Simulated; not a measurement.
Results of r²SCAN (PAW) for spinel CdAl2O4.

Settings: plane-wave cutoff 500 eV, 8×8×8 k mesh, Fermi–Dirac smearing 0.05 eV, scalar-relativistic PAW data made under PBE.

Computed at the level's own relaxed cell.

Give the computed equilibrium volume per atom, equilibrium lattice constant a and band gap.


- equilibrium volume per atom: 10.50 Å³/atom
- equilibrium lattice constant a: 8.376 Å
- band gap: 3.41 eV (on the SCF k mesh)

Spin–orbit coupling is not included.

Computed values are for the static lattice.

The program is a quantum-chemistry and plane-wave code.
